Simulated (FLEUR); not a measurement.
A self-consistent single point of PbTe (I4mm, 2 atoms in the cell) with FLEUR

Method: PBE, all-electron FLAPW (FLEUR), scalar-relativistic valence.

Input as run:

Input of the input generator:

```
PbTe FLAPW
&input film=f /
-0.0000000000 6.0855039364 6.0855039364
6.0855039364 -0.0000000000 6.0855039364
6.0855039364 6.0855039364 -0.0000000000
1.0
1.0 1.0 1.0

2
52 0.5077630000 0.5077630000 0.4922370000
82 -0.0000000000 -0.0000000000 -0.0000000000

&comp jspins=1 /
&kpt div1=3 div2=3 div3=3 /
&end /
```

```xml
<?xml version="1.0" encoding="UTF-8" standalone="no"?>
<fleurInput fleurInputVersion="0.39">
   <comment>
      PbTe FLAPW                                                                                          
   </comment>
   <calculationSetup>
      <cutoffs Kmax="4.5" Gmax="22.5" GmaxXC="22.5" numbands="0"/>
      <scfLoop itmax="100" minDistance="0.00001" maxIterBroyd="15" imix="Anderson" alpha="0.05" precondParam="0.0" spinf="2.0"/>
      <coreElectrons ctail="T" frcor="F" kcrel="0" coretail_lmax="0"/>
      <xcFunctional name="pbe" relativisticCorrections="F"/>
      <magnetism jspins="1"/>
      <soc l_soc="F" theta="0.0" phi="0.0" spav="F"/>
      <expertModes spex="0" secvar="F"/>
      <geometryOptimization l_f="T" forcealpha="1.0" forcemix="BFGS" epsdisp="0.00001" epsforce="0.00001"/>
      <ldaU l_linMix="F" mixParam="0.05" spinf="1.0"/>
   </calculationSetup>
   <cell>
      <bzIntegration valenceElectrons="42.0" mode="hist" fermiSmearingEnergy="0.00183747">
         <kPointListSelection listName="default-1"/>
         <!-- k-points included here -->
         <xi:include xmlns:xi="http://www.w3.org/2001/XInclude" href="kpts.xml"> </xi:include>
      </bzIntegration>
      <!-- symmetry operations included here -->
      <xi:include xmlns:xi="http://www.w3.org/2001/XInclude" href="sym.xml"> </xi:include>
      <bulkLattice scale="1.0">
         <bravaisMatrix>
            <row-1>    0.0000000000000000     6.0855039364000003     6.0855039364000003</row-1>
            <row-2>    6.0855039364000003     0.0000000000000000     6.0855039364000003</row-2>
            <row-3>    6.0855039364000003     6.0855039364000003     0.0000000000000000</row-3>
         </bravaisMatrix>
      </bulkLattice>
   </cell>
   <atomSpecies>
      <species name="Tellurium (Te)" element="Te" atomicNumber="52">
         <mtSphere radius="2.66" gridPoints="879" logIncrement="0.015"/>
         <atomicCutoffs lmax="10" lnonsphr="8"/>
         <electronConfig flipSpins="F">
            <coreConfig>(1s1/2) (2s1/2) (2p1/2) (2p3/2) (3s1/2) (3p1/2) (3p3/2) (4s1/2) (3d3/2) (3d5/2)</coreConfig>
            <valenceConfig>(4p1/2) (4p3/2) (5s1/2) (4d3/2) (4d5/2) (5p1/2) (5p3/2)</valenceConfig>
            <stateOccupation state="(5p1/2)" spinUp="0.6666666666667" spinDown="0.6666666666667"/>
            <stateOccupation state="(5p3/2)" spinUp="1.3333333333333" spinDown="1.3333333333333"/>
         </electronConfig>
         <energyParameters s="5" p="5" d="5" f="4"/>
         <lo type="SCLO" l="1" n="4" eDeriv="0"/>
         <lo type="SCLO" l="1" n="4" eDeriv="1"/>
         <lo type="SCLO" l="2" n="4" eDeriv="0"/>
         <lo type="SCLO" l="2" n="4" eDeriv="1"/>
         <lo type="SCLO" l="0" n="5" eDeriv="2"/>
         <lo type="SCLO" l="3" n="4" eDeriv="2"/>
      </species>
      <species name="Lead (Pb)" element="Pb" atomicNumber="82">
         <mtSphere radius="2.66" gridPoints="879" logIncrement="0.015"/>
         <atomicCutoffs lmax="10" lnonsphr="8"/>
         <electronConfig flipSpins="F">
            <coreConfig>(1s1/2) (2s1/2) (2p1/2) (2p3/2) (3s1/2) (3p1/2) (3p3/2) (4s1/2) (3d3/2) (3d5/2) (4p1/2) (4p3/2) (4d3/2) (4d5/2) (4f5/2) (4f7/2) (5s1/2)</coreConfig>
            <valenceConfig>(5p1/2) (5p3/2) (6s1/2) (5d3/2) (5d5/2) (6p1/2) (6p3/2)</valenceConfig>
            <stateOccupation state="(6p1/2)" spinUp="0.3333333333333" spinDown="0.3333333333333"/>
            <stateOccupation state="(6p3/2)" spinUp="0.6666666666667" spinDown="0.6666666666667"/>
         </electronConfig>
         <energyParameters s="6" p="6" d="5" f="5"/>
         <lo type="SCLO" l="1" n="5" eDeriv="0"/>
         <lo type="SCLO" l="1" n="5" eDeriv="1"/>
         <lo type="SCLO" l="0" n="6" eDeriv="2"/>
         <lo type="SCLO" l="2" n="5" eDeriv="2"/>
         <lo type="SCLO" l="3" n="5" eDeriv="2"/>
      </species>
   </atomSpecies>
   <atomGroups>
      <atomGroup species="Tellurium (Te)">
         <relPos label="                   1">-.4922370000 -.4922370000 .4922370000</relPos>
         <force calculate="T" relaxXYZ="TTT"/>
      </atomGroup>
      <atomGroup species="Lead (Pb)">
         <relPos label="                   2">.0000000000 .0000000000 .0000000000</relPos>
         <force calculate="T" relaxXYZ="TTT"/>
      </atomGroup>
   </atomGroups>
   <output dos="F" band="F" slice="F">
      <checks vchk="F" cdinf="F"/>
      <bandDOS minEnergy="-.5*Htr" maxEnergy="0.5*Htr" sigma="0.015" storeEVData="T"/>
      <vacuumDOS vacdos="F" integ="F" star="F" nstars="0" locx1="0.0" locy1="0.0" locx2="0.0" locy2="0.0" nstm="0" tworkf="0.0"/>
      <unfoldingBand unfoldBand="F" supercellX="1" supercellY="1" supercellZ="1"/>
      <plotting iplot="0" polar="F">
         <plot TwoD="T" vec1="  1.0  0.0  0.0" vec2="  0.0  1.0  0.0" vec3="  0.0  0.0  1.0" zero="  0.0  0.0  0.0" file="plot"/>
      </plotting>
      <chargeDensitySlicing numkpt="0" minEigenval="0.0" maxEigenval="0.0" nnne="0" pallst="F"/>
      <specialOutput eonly="F"/>
      <magneticCircularDichroism mcd="F" energyLo="-10.0" energyUp="0.0"/>
   </output>
  <!-- We include the file relax.xml here to enable relaxations (see documentation) -->
  <xi:include xmlns:xi="http://www.w3.org/2001/XInclude" href="relax.xml"> <xi:fallback/> </xi:include>
</fleurInput>
```

Log, with long lists cut:

```
      Welcome to FLEUR        (www.flapw.de)
      MaX-Release 8.1          (www.max-centre.eu)

 ========== k-point set info ==========
 Selected k-point list: default-1
 k-point list type: mesh
 3 x 3 x 3
 Number of k points: 6

 ------------Calculation Setup---------------------------
           1           2           3           6
 Number of basis functions:          786
 Iteration:     1   Distance:       8.31136413 me/bohr^3
 Iteration:     2   Distance:       7.78356932 me/bohr^3
 Iteration:     3   Distance:       3.22636340 me/bohr^3
 Iteration:     4   Distance:       0.95936799 me/bohr^3
 Iteration:     5   Distance:       0.65633566 me/bohr^3
 Iteration:     6   Distance:       0.06965970 me/bohr^3
   [... 4 lines left out ...]
 Iteration:    11   Distance:       0.00069746 me/bohr^3
 Iteration:    12   Distance:       0.00010436 me/bohr^3
 Iteration:    13   Distance:       0.00003773 me/bohr^3
 Iteration:    14   Distance:       0.00002325 me/bohr^3
 Iteration:    15   Distance:       0.00000477 me/bohr^3
 Reset of history

 Run finished successfully
 Stop message:
   Structural relaxation: new displacements generated

[file out, last iteration]
             iter=     16
          p o t e n t i a l   g e n e r a t o r
[...]
          integral of pseudo charge density inside the slab=        0.000000   0.000000
     coulomb potential in the interstitial region:
          density-coulomb potential integrals
          total density-coulomb potenti   -47881.4780890087
          density-effective potential integrals for spin  1
          total density-effective poten   -4.8622299442E+04
          charge density-energy density integrals
          total charge density-energy d   -5.6648310671E+02
 Updated energy parameters for spin:           1
  Atom    1 5s branch from -5.59 to  0.32 htr. ; e_l = -0.1511
  Atom    1 5p branch from -3.75 to  0.95 htr. ; e_l =  0.1466
  Atom    1 5d branch from -1.07 to  2.04 htr. ; e_l =  0.3932
  Atom    1 4f branch from -9.99 to  1.55 htr. ; e_l =  0.5514
  Atom    1 4p branch from-29.07 to -3.75 htr. ; e_l(l -3.7668
  Atom    1 4p branch from-29.07 to -3.75 htr. ; e_l(l -3.7668
  Atom    1 4d branch from-20.12 to -1.07 htr. ; e_l(l -1.0821
  Atom    1 4d branch from-20.12 to -1.07 htr. ; e_l(l -1.0821
  Atom    1 5s branch from -5.59 to  0.32 htr. ; e_l(l -0.1511
  Atom    1 4f branch from -9.99 to  1.55 htr. ; e_l(l  0.5514
  Atom    2 6s branch from -4.88 to  0.56 htr. ; e_l = -0.0659
  Atom    2 6p branch from -2.73 to  1.40 htr. ; e_l =  0.2171
  Atom    2 5d branch from-14.33 to -0.30 htr. ; e_l = -0.3339
  Atom    2 5f branch from -4.47 to  1.85 htr. ; e_l =  0.5567
  Atom    2 5p branch from-23.26 to -2.73 htr. ; e_l(l -2.8025
  Atom    2 5p branch from-23.26 to -2.73 htr. ; e_l(l -2.8025
  Atom    2 6s branch from -4.88 to  0.56 htr. ; e_l(l -0.0659
  Atom    2 5d branch from-14.33 to -0.30 htr. ; e_l(l -0.3654
  Atom    2 5f branch from -4.47 to  1.85 htr. ; e_l(l  0.5567
[...]
 fermi energy and band-weighting factors:
at   0.33333   0.33333   0.33333   k-weight:    0.296296
   33 eigenvalues :
   -3.755272   -3.755253   -3.755253   -2.737606   -2.737606   -2.737585   -1.085322   -1.085295
   -1.085139   -1.085134   -1.085118   -0.369798   -0.369788   -0.368933   -0.368513   -0.368507
   -0.166858   -0.039248    0.204637    0.204908    0.231293    0.298998    0.313165    0.313580
    0.488259    0.528101    0.528124    0.652881    0.689300    0.689454    0.705787    0.725022
    0.725090
   [... 2 blocks of this kind left out ...]

[...]
FERMIE:
          first approx. to ef    (T=0)  :   0.231293 htr   (energy of the highest occ. eigenvalue)
          number of occ. states  (T=0)  :        126
          first approx. to seigv (T=0)  : -52.855653 htr
          sum of weights of occ. states :  21.000000
          sum of semicore charge        :   0.000000 e
FERHIS:  Fermi-Energy by histogram:
          bandgap                     :   0.067705 htr
          charge neutrality (T=0)     :   0.000000    (zero if the highest occ. eigenvalue is "entirely" occupied)
          no eigenvalues within 8 tkb of ef reverts to the t=0 k method.
          number of occ. states       :       126
          sum of the valence weights  :   21.000000
          entropy         :   0.000000 *kb htr/K =   0.00000 htr/K
          sum of val. single particle energies:       -52.8556527095 htr
 Direct bandgap for spin            1 :    6.7705023491288235E-002  Htr
 at k-point            1  with k-vector   0.33333333333333331       0.33333333333333331       0.33333333333333331
          valence density: spin= 1
[...]
     l-like charge
     atom     s        p        d        f        total
 -->  1    1.58365  8.53900 10.01751  0.00736   20.14893
 -->  2    1.45767  6.62232  9.84802  0.01305   17.94322
          total charge for spin  1=   42.000000
          interst. charge =       3.907847
          mt charge=             20.148934   17.943218
          total charge  =   42.000000
          z= 52.     r(1)=  0.507251E-05     dx= 0.015000     m.t.index= 879
               n    l     j    energy       weight
               1.   0.   0.5-1161.1133      2.0000
               2.   0.   0.5 -177.6295      2.0000
               2.   1.   0.5 -166.3933      2.0000
   [... 7 lines left out ...]
          atom type    1  (spin 1)
          kinetic energy=  0.689066896650E+04     sum of the eigenvalues= -0.409259428417E+04
          0.00001096  electrons lost from core.
          z= 82.     r(1)=  0.507251E-05     dx= 0.015000     m.t.index= 879
               n    l     j    energy       weight
               1.   0.   0.5-3232.9135      2.0000
               2.   0.   0.5 -577.4092      2.0000
               2.   1.   0.5 -554.4079      2.0000
   [... 14 lines left out ...]
          atom type    2  (spin 1)
          kinetic energy=  0.241084566103E+05     sum of the eigenvalues= -0.129236808979E+05
          0.00004555  electrons lost from core.
          total charge for spin  1=  134.000000
          interst. charge =       3.907904
          mt charge=             50.148923   79.943173
          total charge  =  134.000000
          zc=   134.000000     qfix=    1.000000
     t o t a l  e n e r g y
          sum of eigenvalues =            -17069.1308347815
          density-coulomb potential int   -47881.4780890087
          density-effective potential i   -48622.2994417938
          charge density-ex.-corr.energ     -566.4831067117
          el.-nucl. inter. diff. m.t.       8241.7596132571
          Madelung term for atom type:       -24.5225047152
          el.-nucl. inter. diff. m.t.      26464.5406091965
          Madelung term for atom type:       -40.2713659080
 ---->    total energy=                   -27725.1476372806 htr
 ---->    (input%tkb*entropy) TS=              0.0000000000 htr
 ---->    free energy=                    -27725.1476372806 htr
      extrapolation for T->0
 ---->    total electron energy=          -27725.1476372806 htr
 ***** TOTAL FORCES ON ATOMS *****
 TOTAL FORCE FOR ATOM TYPE=  1  X=  0.000   Y=  0.000   Z= -5.991
                       FX_TOT= 0.000000 FY_TOT= 0.000000 FZ_TOT=-0.000083
 TOTAL FORCE FOR ATOM TYPE=  2  X=  0.000   Y=  0.000   Z=  0.000
                       FX_TOT= 0.000000 FY_TOT= 0.000000 FZ_TOT= 0.000084
```

The run converged in 15 iterations. FLEUR gives forces in its relaxation mode, with a further iteration, so its stop message speaks of a relaxation.

The starting cell has typed, rounded lattice constants, without a prior relaxation at this level. Its lattice was rescaled by up to half a per cent. One atom was moved a little off its site on purpose. Spin-orbit coupling is off. Values depend on the basis (sphere radii, cutoffs, local orbitals), which need not be converged.

Cost on one core of a shared machine: roughly 80 s.
